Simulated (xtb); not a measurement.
xtb 6.7.1, GFN1-xTB: Mo(O)(F)2(NMe2)2 (C[N](C)[Mo](=[O])([F])([F])[N](C)C), 22 atoms. The geometry is a generated start, not checked to be a minimum at this level.

```
Quantity                   Value
-----------------  -------------
run flags                 --grad
method                  GFN1-xTB
--acc                1 (default)
--etemp (K)        300 (default)
basis functions               70
valence electrons             64
```

```xyz
22

Mo     0.2844     1.1648     0.3926
O      1.7455     0.8760     1.0216
F     -1.3315     1.5937    -0.2736
F      0.2528     2.9937     0.7804
N      0.6831     0.4118    -1.3282
C      2.0082    -0.0443    -1.7225
C     -0.2116     0.2515    -2.4657
H      1.9668    -1.0928    -2.0524
H      2.3983     0.5609    -2.5529
H      2.6840     0.0370    -0.8687
H      0.1346     0.8510    -3.3170
H     -0.2378    -0.7994    -2.7802
H     -1.2235     0.5631    -2.2101
N     -0.6129    -0.1914     1.4156
C     -1.9919    -0.6399     1.2873
C      0.0076    -0.9175     2.5140
H     -2.0203    -1.7298     1.1641
H     -2.5695    -0.3856     2.1849
H     -2.4703    -0.1820     0.4228
H     -0.5180    -0.7223     3.4573
H     -0.0259    -1.9980     2.3218
H      1.0476    -0.6007     2.6089
```

Charge 0 and multiplicity 1 are set for this test and not shown to be the ground state.

One run each on 1 thread. Values of broydamp tried: 0.02, 0.05, 0.1, 0.2, 0.4 (default), 0.6, 0.8, 1.

Q: Predict the course of the SCC iterations along this series.

A: Fewest SCC iterations, within one of each other: 0.4 (default) with 11, 0.6 with 11. The count rises to 21 at 0.02. All converge to one solution.

```csv
broydamp,SCC iterations,end
0.02,21,same solution
0.05,19,same solution
0.1,16,same solution
0.2,13,same solution
0.4 (default),11,same solution
0.6,11,same solution
0.8,13,same solution
1,13,same solution
```
